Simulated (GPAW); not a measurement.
**GPAW run on PbF4 (I4/mmm, 5 atoms in the cell): self-consistent single point**

Method of the run: PBEsol, GPAW PAW datasets PBEsol (made by gpaw-setup) (plane waves; GPAW).

Input:

```python
from ase import Atoms
from ase.units import GPa
from gpaw import GPAW, PW

atoms = Atoms(['Pb', 'F', 'F', 'F', 'F'],
              cell=[[-2.175087, 2.175087, 3.984936],
                    [2.175087, -2.175087, 3.984936],
                    [2.175087, 2.175087, -3.984936]],
              scaled_positions=[[0.000000, 0.000000, 0.000000],
                                [0.748150, 0.748150, 0.000000],
                                [0.251850, 0.251850, 0.000000],
                                [0.500000, 0.000000, 0.500000],
                                [0.000000, 0.500000, 0.500000]],
              pbc=True)

calc = GPAW(mode=PW(950),
            xc='PBEsol',
            kpts={'size': (6, 6, 6), 'gamma': True},
            occupations={'name': 'fixed-uniform'},
            nbands=-6,
            convergence={'density': 1e-05, 'bands': -4},
            symmetry={'symmorphic': False, 'tolerance': 0.0005},
            maxiter=120,
            txt='-')

atoms.calc = calc

energy = atoms.get_potential_energy()
print('Energy (eV):', round(energy, 6))
forces = atoms.get_forces()
print('Forces (eV/Ang):')
print(forces.round(5))
stress = atoms.get_stress()
print('Stress (GPa, Voigt):', (stress / GPa).round(4))
```

The program printed (abridged):

```
Input parameters:
  convergence: {bands: -4,
                density: 1e-05}
  kpts: {gamma: True,
         size: (6, 6, 6)}
  maxiter: 120
  mode: {ecut: 950.0,
         name: pw}
  nbands: -6
  occupations: {name: fixed-uniform}
  symmetry: {symmorphic: False,
             tolerance: 0.0005}
  xc: PBEsol

species:
  Pb:
    name: Lead
    Z: 82.0
    valence: 14
    core: 68
    charge: 0.0
    file: Pb.PBEsol.gz

    # Using partial waves for Pb as LCAO basis

  F:
    name: Fluorine
    Z: 9.0
    valence: 7
    core: 2
    charge: 0.0
    file: F.PBEsol.gz

    # Using partial waves for F as LCAO basis

Reference energy: -577947.046840  # eV

Spin-paired calculation

Convergence criteria:
 Maximum [total energy] change in last 3 cyles: 0.0005 eV / valence electron
 Maximum integral of absolute [dens]ity change: 1e-05 electrons / valence electron
 Maximum integral of absolute [eigenst]ate change: 4e-08 eV^2 / valence electron
 Maximum number of scf [iter]ations: 120

Symmetries present (total): 16
Symmetries with fractional translations: 0
216 k-points: 6 x 6 x 6 Monkhorst-Pack grid + [1/12,1/12,1/12]
30 k-points in the irreducible part of the Brillouin zone
       k-points in crystal coordinates                weights
   0:     0.00000000    0.00000000    0.00000000          1/216
   1:     0.16666667   -0.16666667    0.00000000          4/216
   2:     0.16666667   -0.16666667    0.16666667          4/216
   [... 7 lines left out ...]
          ...
  29:     0.50000000    0.50000000    0.50000000          1/216

Wave functions: Plane wave expansion
  Cutoff energy: 950.000 eV
  Number of coefficients (min, max): 4981, 5036
  Pulay-stress correction: 0.000000 eV/Ang^3 (de/decut=0.000000)

Occupation numbers: # Uniform distribution of occupation numbers

Eigensolver

Densities:
  Coarse grid: 36*36*36 grid
  Fine grid: 72*72*72 grid
  Total Charge: 0.000000

Density mixing:
  Method: separate
  Backend: pulay
  Linear mixing parameter: 0.05
  old densities: 5
  Damping of long wavelength oscillations: 50

Hamiltonian:
  XC and Coulomb potentials evaluated on a 72*72*72 grid
  External potential:
    NoExternalPotential

XC parameters: PBEsol with 2 nearest neighbor stencil

Number of atoms: 5
Number of atomic orbitals: 25
Number of bands in calculation: 27
Number of valence electrons: 42
Bands to converge: 23

Density initialized from atomic densities
  25 bands from LCAO basis set
  2 bands from random numbers

Atomic positions and initial magnetic moments

Positions:
   0 Pb     0.000000    0.000000    0.000000    ( 0.0000,  0.0000,  0.0000)
   1 F      0.000000   -0.000000    5.962660    ( 0.0000,  0.0000,  0.0000)
   2 F      0.000000   -0.000000    2.007212    ( 0.0000,  0.0000,  0.0000)
   3 F      0.000000    2.175087    0.000000    ( 0.0000,  0.0000,  0.0000)
   4 F      2.175087    0.000000    0.000000    ( 0.0000,  0.0000,  0.0000)

Unit cell:
           periodic     x           y           z      points  spacing
  1. axis:    yes   -2.175087    2.175087    3.984936    36     0.1061
  2. axis:    yes    2.175087   -2.175087    3.984936    36     0.1061
  3. axis:    yes    2.175087    2.175087   -3.984936    36     0.0854

  Lengths:   5.034056   5.034056   5.034056
  Angles:  128.801437 128.801437  75.330280

Effective grid spacing dv^(1/3) = 0.1174

     iter     time        total  log10-change:
                         energy   eigst   dens
iter:   1 --:--:--   -24.012471   +0.21
iter:   2 --:--:--   -23.361077   -0.72  -1.08
iter:   3 --:--:--   -21.543798   -0.25  -1.13
iter:   4 --:--:--   -21.699125   -0.55  -1.42
iter:   5 --:--:--   -21.438036   -1.14  -1.58
iter:   6 --:--:--   -21.439835   -2.68  -2.12
iter:   7 --:--:--   -21.432742c  -2.78  -2.12
iter:   8 --:--:--   -21.414257   -2.16  -2.13
iter:   9 --:--:--   -21.412560c  -3.67  -2.43
iter:  10 --:--:--   -21.408403c  -3.23  -2.46
iter:  11 --:--:--   -21.406587c  -3.16  -2.62
iter:  12 --:--:--   -21.406423c  -3.85  -2.75
iter:  13 --:--:--   -21.405487c  -3.89  -2.82
iter:  14 --:--:--   -21.405391c  -4.40  -3.33
   [... 3 lines left out ...]
iter:  18 --:--:--   -21.405325c  -7.34  -4.06
iter:  19 --:--:--   -21.405328c  -5.80  -4.07
iter:  20 --:--:--   -21.405324c  -6.22  -4.11
iter:  21 --:--:--   -21.405324c  -6.28  -4.41
iter:  22 --:--:--   -21.405324c  -6.90  -4.41
iter:  23 --:--:--   -21.405324c  -8.13c -4.68
iter:  24 --:--:--   -21.405324c  -7.74c -4.73
iter:  25 --:--:--   -21.405324c  -8.85c -5.01c

Converged after 25 iterations.

Dipole moment: (0.000000, 0.000000, -0.000000) |e|*Ang

Energy contributions relative to reference atoms: (reference = -577947.046840)

Kinetic:        +31.911587
Potential:      -29.309634
External:        +0.000000
XC:             -23.667148
Entropy (-ST):   +0.000000
Local:           -0.340128
SIC:             +0.000000
--------------------------
Free energy:    -21.405324
Extrapolated:   -21.405324

Showing only first 2 kpts
 Kpt  Band  Eigenvalues  Occupancy
  0    19     -0.94904    2.00000
  0    20     -0.94904    2.00000
  0    21      0.98917    0.00000
  0    22     10.25978    0.00000

  1    19     -1.28088    2.00000
  1    20     -0.94834    2.00000
  1    21      1.58921    0.00000
  1    22      9.79704    0.00000

Fermi level: 0.10135

Gap: 1.776 eV
Transition (v -> c):
  (s=0, k=26, n=20, [0.50, 0.50, 0.00]) -> (s=0, k=0, n=21, [0.00, 0.00, 0.00])
Direct/indirect transitions are different
Direct gap: 1.938 eV
Transition at: (s=0, k=0, n=20, [0.00, 0.00, 0.00])
Energy (eV): -21.405324

Forces in eV/Ang:
  0 Pb    0.00000    0.00000    0.00000
  1 F     0.00000   -0.00000    0.73341
  2 F     0.00000   -0.00000   -0.73341
  3 F     0.00000   -0.00000    0.00000
  4 F     0.00000    0.00000    0.00000

Stress tensor:
     0.025973     0.000000     0.000000
     0.000000     0.025973     0.000000
     0.000000     0.000000     0.041976
Stress (GPa, Voigt): [4.1613 4.1613 6.7253 0.     0.     0.    ]
```

The run converged in 25 iterations. GPAW prints stress with tension positive.

At such cutoffs GPAW's stress carries a finite-basis (Pulay) error, which enters relaxed cells too; its log prints stress with tension positive.

The starting cell comes from a database of computed structures (which also holds hypothetical and non-ambient phases and stackings), without a prior relaxation at this level. Its lattice was rescaled by a random factor within 2.5 % of one. Spin-orbit coupling is off.

Cost on one core of a shared machine: roughly 3 min.
